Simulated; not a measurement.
The reference is Ta in the bcc (W type) structure (space group Im-3m, No. 229; a = 3.320 Å).

Level of theory: Kohn–Sham DFT with the PBE functional, run with PAW and 420 eV plane waves, scalar-relativistic without spin-orbit coupling.

For the base:

| Property | Value |
|---|---|
| Lattice parameter a | 6.273 bohr |
| Band gap | zero |

Modification: full substitution Ta → Hf; the structure is relaxed again.

### Question
Estimate the effect on the lattice parameter a.

### Answer
The lattice parameter a grows by 0.428 bohr (6.273 bohr → 6.701 bohr).

### Question
How does this affect the band gap?

### Answer
The band gap remains zero.

Stability against distortions was not tested. The final runs are not spin-polarised. This is not the structure that Hf has at room temperature and ambient pressure.
